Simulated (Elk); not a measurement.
A self-consistent single point of PbTe (I4mm, 2 atoms in the cell) with Elk

Computed with PBE, all-electron FP-LAPW, Elk's shipped species files, default APW+lo basis (Elk 10.2.4).

Input:

```
tasks
  0

xctype
  20

rgkmax
  7.0

stype
  3

swidth
  0.00183747

avec
    0.0000000000    6.0855039364    6.0855039364
    6.0855039364    0.0000000000    6.0855039364
    6.0855039364    6.0855039364    0.0000000000

sppath
  'species/'

atoms
  2   : nspecies
  'Te.in'   : spfname
  1   : natoms; atposl, bfcmt below
  0.5077630000  0.5077630000  0.4922370000    0.0 0.0 0.0
  'Pb.in'   : spfname
  1   : natoms; atposl, bfcmt below
  0.0000000000  0.0000000000  0.0000000000    0.0 0.0 0.0

ngridk
  3 3 3
```

Output, abridged:

```
│ Elk code version 10.2.4 │

All units are atomic (Hartree, Bohr, etc.)

│ Ground-state run starting from atomic densities │

Lattice vectors :
   0.000000000       6.085503936       6.085503936
   6.085503936       0.000000000       6.085503936
   6.085503936       6.085503936       0.000000000

Unit cell volume      :    450.7332937
Brillouin zone volume :   0.5503259176

Muffin-tin inner radius fraction :   0.1000000000E-01

Nuclei treated as point charges

Species :    1 (Te)
 parameters loaded from : Te.in
 name : tellurium
 nuclear charge    :   -52.00000000
 electronic charge :    52.00000000
 atomic mass :    232600.5707
 muffin-tin radius :    2.600000000
 number of radial points in muffin-tin :    597
 atomic positions (lattice), magnetic fields (Cartesian) :
   1 :   0.00000000  0.00000000  0.00000000    0.00000000  0.00000000  0.00000000

Species :    2 (Pb)
 parameters loaded from : Pb.in
 name : lead
 nuclear charge    :   -82.00000000
 electronic charge :    82.00000000
 atomic mass :    377702.4940
 muffin-tin radius :    2.800000000
 number of radial points in muffin-tin :    697
 atomic positions (lattice), magnetic fields (Cartesian) :
   1 :   0.49223700  0.49223700  0.50776300    0.00000000  0.00000000  0.00000000

Total number of atoms per unit cell :    2

Spin treatment :
 spin-unpolarised

Number of Bravais lattice symmetries :   48
Number of crystal symmetries         :    8
Crystal has no inversion symmetry
Complex Hermitian eigensolver will be used

k-point grid :      3     3     3
k-point offset :    0.000000000       0.000000000       0.000000000
k-point set is reduced with full crystal symmetry group
Total number of k-points :        9

Muffin-tin radius times maximum |G+k| :    7.000000000
 using average radius
Maximum |G+k| for APW functions       :    2.592592593
Maximum (1/2)|G+k|²                   :    3.360768176
Maximum |G| for potential and density :    12.00000000
 potential will be trimmed for |G| > 2 gkmax
Constant for pseudocharge density :    8
Radial integration step length :    4

G-vector grid sizes :     35    35    35
Number of G-vectors :    13323

Maximum angular momentum used for
 APW functions                      :    8
 outer part of muffin-tin           :    6
 inner part of muffin-tin           :    1

Total nuclear charge    :   -134.0000000
Total core charge       :    104.0000000
Total valence charge    :    30.00000000
Total excess charge     :    0.000000000
Total electronic charge :    134.0000000

Effective Wigner radius, rₛ :   0.9294843397

Number of empty states         :    8
Total number of valence states :   23
Total number of core states    :  104

Total number of local-orbitals :   30

Exchange-correlation functional :     20     0     0
 Perdew-Burke-Ernzerhof, Phys. Rev. Lett. 77, 3865 (1996)
 gradient requirement :    1
 generalised gradient approximation (GGA)

Smearing type :    3
 Fermi-Dirac
Smearing width :   0.1837470000E-02
Effective electronic temperature (K) :    580.2271348

Mixing type :    3
 Broyden mixing, J. Phys. A: Math. Gen. 17, L317 (1984)

Kohn-Sham potential initialised from atomic data

│ Self-consistent loop started │
│ Loop number : 1 │
 total energy                :     -27736.6444506
│ Loop number : 2 │
 total energy                :     -27736.6158624
RMS change in Kohn-Sham potential (target) :   0.1738393600     (  0.1000000000E-05)
Absolute change in total energy (target)   :   0.2858819228E-01 (  0.1000000000E-03)
│ Loop number : 3 │
 total energy                :     -27735.8207321
RMS change in Kohn-Sham potential (target) :   0.1598865649     (  0.1000000000E-05)
Absolute change in total energy (target)   :   0.8022773137     (  0.1000000000E-03)
│ Loop number : 4 │
 total energy                :     -27730.7413678
RMS change in Kohn-Sham potential (target) :   0.7858019548E-01 (  0.1000000000E-05)
Absolute change in total energy (target)   :    5.279933691     (  0.1000000000E-03)
│ Loop number : 5 │
 total energy                :     -27727.4375969
RMS change in Kohn-Sham potential (target) :   0.2514543273E-01 (  0.1000000000E-05)
Absolute change in total energy (target)   :    4.623754272     (  0.1000000000E-03)
│ Loop number : 6 │
 total energy                :     -27726.2590935
RMS change in Kohn-Sham potential (target) :   0.6202341800E-02 (  0.1000000000E-05)
Absolute change in total energy (target)   :    2.334442019     (  0.1000000000E-03)
│ Loop number : 7 │
 total energy                :     -27725.8683323
RMS change in Kohn-Sham potential (target) :   0.1910729319E-03 (  0.1000000000E-05)
Absolute change in total energy (target)   :   0.9743716463     (  0.1000000000E-03)
│ Loop number : 8 │
 total energy                :     -27725.8506141
RMS change in Kohn-Sham potential (target) :   0.1101776324E-03 (  0.1000000000E-05)
Absolute change in total energy (target)   :   0.2613111385     (  0.1000000000E-03)
│ Loop number : 9 │
 total energy                :     -27725.8345843
RMS change in Kohn-Sham potential (target) :   0.4961426943E-04 (  0.1000000000E-05)
Absolute change in total energy (target)   :   0.8135752343E-01 (  0.1000000000E-03)
│ Loop number : 10 │
 total energy                :     -27725.8316885
RMS change in Kohn-Sham potential (target) :   0.2260244137E-04 (  0.1000000000E-05)
Absolute change in total energy (target)   :   0.2323526547E-01 (  0.1000000000E-03)
│ Loop number : 11 │
 total energy                :     -27725.8275773
RMS change in Kohn-Sham potential (target) :   0.9358854431E-05 (  0.1000000000E-05)
Absolute change in total energy (target)   :   0.9919982767E-02 (  0.1000000000E-03)
│ Loop number : 12 │
 total energy                :     -27725.8274155
RMS change in Kohn-Sham potential (target) :   0.4112205879E-05 (  0.1000000000E-05)
Absolute change in total energy (target)   :   0.2641772768E-02 (  0.1000000000E-03)
│ Loop number : 13 │
 total energy                :     -27725.8273946
RMS change in Kohn-Sham potential (target) :   0.4572187278E-06 (  0.1000000000E-05)
Absolute change in total energy (target)   :   0.6813778309E-03 (  0.1000000000E-03)
│ Loop number : 14 │
 total energy                :     -27725.8273811
RMS change in Kohn-Sham potential (target) :   0.2247918656E-06 (  0.1000000000E-05)
Absolute change in total energy (target)   :   0.1838300013E-03 (  0.1000000000E-03)
│ Loop number : 15 │
 total energy                :     -27725.8273797
RMS change in Kohn-Sham potential (target) :   0.6442873333E-07 (  0.1000000000E-05)
Absolute change in total energy (target)   :   0.4730437286E-04 (  0.1000000000E-03)
Convergence targets achieved

│ Loop number : 16 │

Energies :
 Fermi                       :     0.202630323227
 sum of eigenvalues          :     -17076.9149897
 electron kinetic            :      31556.9980434
 core electron kinetic       :      31260.0992630
 Coulomb                     :     -58716.0848347
 Coulomb potential           :     -47893.0145360
 nuclear-nuclear             :     -1819.65624600
 electron-nuclear            :     -65899.8426413
 Hartree                     :      9003.41405264
 Madelung                    :     -34769.5775667
 xc potential                :     -740.898497050
 exchange                    :     -558.936442511
 correlation                 :     -7.80414903985
 electron entropic           :    -0.445355461292E-09
 total energy                :     -27725.8273828

Density of states at Fermi energy :   0.6809438541E-05
 (states/Hartree/unit cell)

Estimated indirect band gap :   0.6749782647E-01
 from k-point      3 to k-point      3
Estimated direct band gap   :   0.6749782647E-01
 at k-point      3

Charges :
 core                        :    104.0000000
 valence                     :    30.00000000
 interstitial                :    3.807485648
 muffin-tins (core leakage)
  species :    1 (Te)
   atom    1                 :    49.96110099     (  0.4024965053E-03)
  species :    2 (Pb)
   atom    1                 :    80.23141337     (  0.1187669032E-02)
 total in muffin-tins        :    130.1925144
 total calculated charge     :    133.9955901
 total charge                :    134.0000000
 error                       :   0.4409926281E-02

│ Self-consistent loop stopped │
```

The run converged in 16 iterations. The count includes the last loop, which Elk runs after its targets are met.

The starting cell has typed, rounded lattice constants, without a prior relaxation at this level. Its lattice was rescaled by up to half a per cent. One atom was moved a little off its site on purpose. Spin-orbit coupling is off. Values depend on the basis (sphere radii, cutoffs, local orbitals), which need not be converged.
